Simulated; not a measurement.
Co_Al in CoAl (Pm-3m) (start: the Al site; 54-site cell, 4×4×4 shifted sampling), Al-rich (Δμ(Al) = -0.26 eV, Δμ(Co) = -0.92 eV, bounded by Al5Co2 (P6_3/mmc); only phases computed here count, gases as isolated molecules at 0 K). Method: PBE, PAW (plane waves to 420 eV). In charge state 0 (not spin-polarised) the formation energy is 2.71 eV. The antisite Co has eight Co neighbours and may carry a moment; a magnetic state, which could lie lower, wasn't tried. The crystal has 4.31 × 10^22 Al sites per cm³.

Question: Estimate the equilibrium concentration at 900 K in the dilute limit, leaving out vibrational entropy and degeneracy.

Answer: kT = 0.0776 eV; c = N exp(−E_f / kT) = 4.31 × 10^22 × exp(−34.9) ≈ 3 × 10^7 cm^-3. An error of 0.2 eV in E_f moves this by a factor of 13.
